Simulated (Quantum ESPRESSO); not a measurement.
Output of a Quantum ESPRESSO run (abridged):

```
     G-vector sticks info
     --------------------
     sticks:   dense  smooth     PW     G-vecs:    dense   smooth      PW
     Sum        3473    3473    947               136837   136837   19467

     bravais-lattice index     =           11
     lattice parameter (alat)  =      11.1598  a.u.
     unit-cell volume          =    1013.0833 (a.u.)^3
     number of atoms/cell      =           14
     number of atomic types    =            3
     number of electrons       =       136.00
     number of Kohn-Sham states=           82
     kinetic-energy cutoff     =     100.0000  Ry
     charge density cutoff     =     400.0000  Ry
     scf convergence threshold =      1.0E-11
     mixing beta               =       0.2000
     number of iterations used =            8  plain     mixing
     Exchange-correlation= PBESOL
                           (   1   4  10   8   0   0   0)

     crystal axes: (cart. coord. in units of alat)
               a(1) = (   0.500000   0.510718   0.713618 )
               a(2) = (  -0.500000   0.510718   0.713618 )
               a(3) = (  -0.500000  -0.510718   0.713618 )

     reciprocal axes: (cart. coord. in units 2 pi/alat)
               b(1) = (  1.000000  0.000000  0.700655 )
               b(2) = ( -1.000000  0.979014  0.000000 )
               b(3) = (  0.000000 -0.979014  0.700655 )

     ./Ga.upf
     Pseudo is Norm-conserving + core correction, Zval = 13.0
     Using radial grid of 1902 points,  6 beta functions with:

     ./Ni.upf
     Pseudo is Norm-conserving + core correction, Zval = 18.0
     Using radial grid of 1356 points,  6 beta functions with:

     ./O.upf
     Pseudo is Norm-conserving + core correction, Zval =  6.0
     Using radial grid of  936 points,  5 beta functions with:

     atomic species   valence    mass     pseudopotential
     Ga               13.00    69.72300     Ga( 1.00)
     Ni               18.00    58.69340     Ni( 1.00)
   [... lines left out ...]
        11        O      tau(  11) = (  -0.7349500  -0.2553590  -0.0017840  )
        12        O      tau(  12) = (   0.2349500  -0.2553590   0.7154025  )
        13        O      tau(  13) = (  -0.2650500  -0.2553590  -0.0017840  )
        14        O      tau(  14) = (  -0.2349500  -0.2553590   0.7154025  )

     number of k points=     8  Gaussian smearing, width (Ry)=  0.0015
                       cart. coord. in units 2pi/alat
        k(    1) = (   0.0000000   0.0000000   0.0000000), wk =   0.0370370
        k(    2) = (   0.0000000  -0.3263380   0.2335515), wk =   0.1481481
        k(    3) = (  -0.3333333   0.3263380   0.0000000), wk =   0.1481481
        k(    4) = (  -0.3333333   0.0000000   0.2335515), wk =   0.1481481
        k(    5) = (  -0.3333333   0.6526760  -0.2335515), wk =   0.2962963
        k(    6) = (   0.0000000   0.0000000   0.4671030), wk =   0.0740741
        k(    7) = (   0.0000000   0.6526760  -0.0000000), wk =   0.0740741
        k(    8) = (   0.6666667   0.0000000  -0.0000000), wk =   0.0740741

     Dense  grid:   136837 G-vectors     FFT dimensions: (  72,  72,  72)

     Initial potential from superposition of free atoms

     starting charge     135.9898, renormalised to     136.0000
     Self-consistent Calculation

     iteration #  1     ecut=   100.00 Ry     beta= 0.20
     Davidson diagonalization with overlap
     ethr =  1.00E-02,  avg # of iterations =  3.2

     total energy              =   -1545.38409098 Ry
     estimated scf accuracy    <       2.53718003 Ry

     total magnetization       =     4.00 Bohr mag/cell
     absolute magnetization    =     4.02 Bohr mag/cell

     iteration #  2     ecut=   100.00 Ry     beta= 0.20
     Davidson diagonalization with overlap
     ethr =  1.87E-03,  avg # of iterations =  2.0

     total energy              =   -1545.37433617 Ry
     estimated scf accuracy    <       0.58333896 Ry

     total magnetization       =     4.00 Bohr mag/cell
     absolute magnetization    =     4.03 Bohr mag/cell

     iteration #  3     ecut=   100.00 Ry     beta= 0.20
     Davidson diagonalization with overlap
     ethr =  4.29E-04,  avg # of iterations =  3.3

     total energy              =   -1545.46102818 Ry
     estimated scf accuracy    <       0.08683775 Ry

   [... lines left out ...]
     absolute magnetization    =     4.17 Bohr mag/cell

     iteration # 19     ecut=   100.00 Ry     beta= 0.20
     Davidson diagonalization with overlap
     ethr =  1.00E-13,  avg # of iterations =  1.0

     Magnetic moment per site  (integrated on atomic sphere of radius R)
     atom   1 (R=0.133)  charge=  9.8951  magn=  0.0050
     atom   2 (R=0.133)  charge=  9.8951  magn=  0.0050
     atom   3 (R=0.133)  charge=  9.8778  magn= -0.0020
     atom   4 (R=0.133)  charge=  9.8778  magn= -0.0020
     atom   5 (R=0.145)  charge= 15.6296  magn=  1.5446
     atom   6 (R=0.145)  charge= 15.6296  magn=  1.5446
     atom   7 (R=0.133)  charge=  5.2346  magn=  0.1300
     atom   8 (R=0.133)  charge=  5.2346  magn=  0.1300
     atom   9 (R=0.133)  charge=  5.2346  magn=  0.1300
     atom  10 (R=0.133)  charge=  5.2346  magn=  0.1300
     atom  11 (R=0.133)  charge=  5.2373  magn=  0.0617
     atom  12 (R=0.133)  charge=  5.2373  magn=  0.0617
     atom  13 (R=0.133)  charge=  5.2373  magn=  0.0617
     atom  14 (R=0.133)  charge=  5.2373  magn=  0.0617
     End of self-consistent calculation

 ------ SPIN UP ------------

          k = 0.0000 0.0000 0.0000 ( 17063 PWs)   bands (ev):

   -93.0149 -93.0139 -53.6407 -53.6390 -53.6246 -53.6220 -53.5566 -53.5422
    -9.4106  -8.2082  -8.1277  -8.0788  -8.0195  -7.9735  -7.9563  -7.9496
    -4.2415  -4.2222  -4.1718  -4.1250  -4.1239  -4.1033  -4.0880  -3.9799
    -3.9327  -3.9324  -3.9303  -3.9189  -3.9152  -3.8555  -3.8057  -3.8034
    -3.7661  -3.4914  -3.3072  -3.1621   1.4333   2.2803   2.3569   3.4322
     3.9560   4.5287   4.5845   5.7862   5.9546   5.9875   6.0700   6.0824
     6.1040   6.1738   6.7743   7.1792   7.2673   7.5096   7.6546   7.7713
     8.0076   8.0928   8.1643   8.3768   8.5317   8.8782   9.1482   9.1532
     9.1839   9.3310  10.2477  10.2941  10.3847  10.4249  10.7693  13.2747
    13.7007  14.8268  15.6849  16.0971  16.6109  16.6341  17.3650  18.5011
    19.2808  20.3447

          k = 0.0000-0.3263 0.2336 ( 17100 PWs)   bands (ev):

   -93.0149 -93.0139 -53.6407 -53.6390 -53.6246 -53.6220 -53.5566 -53.5422
    -9.1327  -8.5199  -8.1302  -8.0796  -8.0742  -8.0064  -7.9566  -7.9085
    -4.2073  -4.2018  -4.1336  -4.1297  -4.1228  -4.1170  -4.0906  -4.0825
    -4.0600  -3.9625  -3.8919  -3.8643  -3.8403  -3.8290  -3.8149  -3.7988
    -3.6532  -3.5448  -3.3843  -3.3288   1.9482   2.5525   3.0481   4.0719
     4.4170   4.5927   4.9084   5.0970   5.4014   5.6498   5.7337   6.0395
     6.1177   6.2217   6.4790   6.5396   6.8017   7.3231   7.3844   7.4476
     7.6567   7.7531   8.0259   8.2642   8.6998   8.9761   9.0705   9.1441
     9.1770   9.3402   9.8005  10.1250  10.1470  10.3538  12.3605  13.8069
    14.7158  15.5356  16.2943  16.3440  17.1040  17.4300  17.8166  18.7722
    19.3553  19.7935

   [... 6 blocks of this kind left out ...]

 ------ SPIN DOWN ----------

          k = 0.0000 0.0000 0.0000 ( 17063 PWs)   bands (ev):

   -91.2933 -91.2923 -51.7964 -51.7905 -51.7524 -51.7505 -51.7317 -51.7188
    -9.2810  -8.1055  -8.0295  -7.9783  -7.8526  -7.7625  -7.7417  -7.7371
    -4.2361  -4.2163  -4.1641  -4.1179  -4.1170  -4.0973  -4.0809  -3.9811
   [... lines left out ...]
     the Fermi energy is    10.6698 ev
!    total energy              =   -1545.47002523 Ry
     total magnetization       =     4.00 Bohr mag/cell
     absolute magnetization    =     4.17 Bohr mag/cell
   [... lines left out ...]
     atom    2 type  1   force =     0.00000000   -0.00000000    0.00264244
     atom    3 type  1   force =     0.00000000   -0.00000000    0.00000000
     atom    4 type  1   force =    -0.00000000   -0.00000000    0.00000000
     atom    5 type  2   force =    -0.00000000    0.00000000   -0.00000000
     atom    6 type  2   force =    -0.00000000    0.00000000    0.00000000
     atom    7 type  3   force =     0.00000000   -0.00685392    0.00380302
     atom    8 type  3   force =     0.00000000    0.00685392   -0.00380302
     atom    9 type  3   force =     0.00000000    0.00685392    0.00380302
     atom   10 type  3   force =    -0.00000000   -0.00685392   -0.00380302
     atom   11 type  3   force =     0.00379181    0.00000000   -0.00491937
     atom   12 type  3   force =    -0.00379181    0.00000000    0.00491937
     atom   13 type  3   force =    -0.00379181   -0.00000000   -0.00491937
     atom   14 type  3   force =     0.00379181   -0.00000000    0.00491937

     Total force =     0.020348     Total SCF correction =     0.000008

          total   stress  (Ry/bohr**3)                   (kbar)     P=     -117.22
  -0.00079071   0.00000000   0.00000000         -116.32        0.00        0.00
   0.00000000  -0.00078402   0.00000000            0.00     -115.33        0.00
   0.00000000   0.00000000  -0.00081586            0.00        0.00     -120.02

   JOB DONE.
```

Problem. What input produced this log?

Solution. Other spellings and defaults could give the same log, and not every line can be read from it. The input that was run (DFT, PBEsol, plane waves, PseudoDojo standard norm-conserving (PBESOL) pseudopotentials):

```fortran
&CONTROL
 calculation = 'scf'
 prefix = 'pwscf'
 outdir = './out'
 pseudo_dir = './'
 tprnfor = .true.
 tstress = .true.
/
&SYSTEM
 ibrav = 11
 A = 5.905506000
 B = 6.032096000
 C = 8.428556000
 nat = 14
 ntyp = 3
 ecutwfc = 100
 occupations = 'smearing'
 smearing = 'gauss'
 degauss = 0.00147
 nspin = 2
 starting_magnetization(2) = 0.111
/
&ELECTRONS
 conv_thr = 1.0e-11
 mixing_beta = 0.2
/
ATOMIC_SPECIES
Ga    69.7230  Ga.upf
Ni    58.6934  Ni.upf
O     15.9990  O.upf
ATOMIC_POSITIONS {crystal}
Ga   -0.132310000    0.250000000    0.617690000
Ga    0.132310000   -0.250000000    0.382310000
Ga   -0.500000000    0.500000000    0.000000000
Ga    0.500000000    0.000000000    0.500000000
Ni    0.000000000    0.500000000    0.000000000
Ni   -0.500000000    0.000000000    0.000000000
O     0.262510000   -0.507720000    0.770230000
O    -0.262510000    0.507720000    0.229770000
O    -0.737490000    0.007720000    0.254790000
O     0.737490000   -0.007720000    0.745210000
O    -0.736200000    0.484950000    0.248750000
O     0.736200000   -0.484950000    0.751250000
O    -0.266300000    0.015050000    0.248750000
O     0.266300000   -0.015050000    0.751250000
K_POINTS {automatic}
3 3 3  0 0 0
```

The starting cell comes from a database of computed structures (which also holds hypothetical and non-ambient phases and stackings), without a prior relaxation at this level. Its lattice was rescaled by a random factor within 2.5 % of one. The magnetic order is the one reached from the typed start; others were not searched systematically. With a pressure of about -12 GPa the cell is away from its equilibrium volume at this level.
